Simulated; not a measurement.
## Band gap of fluorite PbF2 (high-temperature phase) at several levels of theory

No measured gap is used here.

| level (code) | value (eV) | cell (Å³/atom) |
|---|---|---|
| PBEsol+SOC | 3.94 (indirect) | 17.38 |
| r²SCAN+rVV10 | 4.88 | 17.05 |
| Hartree–Fock | ___ | 17.38 |

Q: Some entries are withheld; supply them.

A: 
- Hartree–Fock, value (eV): 12.64

Computed values are for a static lattice. Spin–orbit coupling is included only where a level's name says +SOC; with heavier elements it mostly lowers gaps and can invert bands.  r²SCAN+rVV10 and Hartree–Fock: the gap is read on the k mesh or supercell of the run alone and can be too large. Values are at the measured cell; r²SCAN+rVV10 at the level's own relaxed cell. Cutoffs and k meshes differ between the levels. The program's density-functional and Hartree–Fock values are scalar-relativistic unless marked +SOC, with PAW data made under PBE.
